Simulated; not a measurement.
The reference is BeS in the zinc blende structure (space group F-43m, No. 216; a = 4.8757 Å).

Level of theory: Kohn–Sham DFT with the PBE functional, run with PAW and 420 eV plane waves, without spin-orbit coupling, earlier PAW set.

One change was made to it. Results:

```
quantity                base    after
-------------------  -------  -------
band gap             3.15 eV  2.67 eV
lattice parameter a  4.876 Å  5.178 Å
```

Problem. Which of these changes matches the shifts?
A. S → C
B. Be → Ba
C. S → Se

Solution. C, S → Se. For comparison, the band gap in the other runs: Be → Ba gives 2.75 eV; S → C gives zero.

Stability against distortions was not tested. As relaxed here, BaS and BeC are hypothetical phases, not in the database extracts checked. All final runs are without spin polarisation.
